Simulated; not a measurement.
For ZrO₂ (P4₂/nmc, No. 137; high-temperature phase), BLYP (PAW) gives:

```
Property                         Value
-----------------------------  -------
lattice parameter a            3.655 Å
c axis length                  5.378 Å
bulk modulus                   138 GPa
band gap at the measured cell  4.06 eV
```

### Question
What does r²SCAN (plane waves, PAW) give for the same quantities?

### Answer

- lattice constant a: 3.601 Å (shrinks by 1.5 %)
- lattice parameter c: 5.228 Å (falls by 2.8 %)
- bulk modulus: 181 GPa (rises by 31 %)
- band gap at the measured cell: 4.56 eV (increases by 0.50 eV)

Changes are worked out from the printed values.

Unless a cell is named, each level is at its own relaxed cell (BLYP 11.97, r²SCAN 11.30 Å³/atom).

Spin–orbit coupling is included only where a level's name says +SOC; with heavier elements it mostly lowers gaps and can invert bands. Density-functional gaps are differences of (generalised) Kohn–Sham levels.

Caveats: the published cell lies under more than 10 GPa in BLYP, which prefers a larger volume; in r²SCAN the same cell is under only 1.4 GPa. The program's density-functional and Hartree–Fock values are scalar-relativistic unless marked +SOC, with PAW data made under PBE.
